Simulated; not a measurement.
Take CsPbBr₃ in the cubic perovskite structure (space group Pm-3m, No. 221; a = 5.872 Å) as the base.

Perturbation: a negative pressure, −1 GPa.

Levels (PAW): PBEsol (420 eV, without spin-orbit coupling); r2SCAN (500 eV, without spin-orbit coupling); HSE06 (420 eV, no spin-orbit coupling).

One geometry, relaxed with PBEsol, under each level:

| level | band gap | lowest conduction level above the VBM at special points | pressure |
|---|---|---|---|
| PBEsol | 1.63 eV | R 1.63 eV; M 2.15 eV; X 2.60 eV; Γ 3.14 eV | -1.00 GPa |
| r2SCAN | ___ | ___ | ___ |
| HSE06 | 2.35 eV | R 2.35 eV; M 2.86 eV; X 3.33 eV; Γ 3.93 eV | – |

Question: Give the withheld r2SCAN results.

Answer: 
- r2SCAN, band gap: 2.11 eV
- r2SCAN, lowest conduction level above the VBM at special points: R 2.11 eV; M 2.61 eV; X 3.05 eV; Γ 3.73 eV
- r2SCAN, pressure: -0.39 GPa

Single points use the geometry relaxed with PBEsol. Their cutoffs differ, which shifts pressures a little. The hybrid gap comes from the SCF mesh plus the semilocal run's edge points and a few special points and is an upper bound. Spin-orbit coupling, missing from the scalar runs, can matter with Pb. Load acts through the strain it causes; cell and atoms are relaxed under it. Stability against distortions was not tested. Many cubic perovskites are stable only at high temperature; tilts and polar distortions were not tested. This is not the structure that CsPbBr3 has at room temperature and ambient pressure.
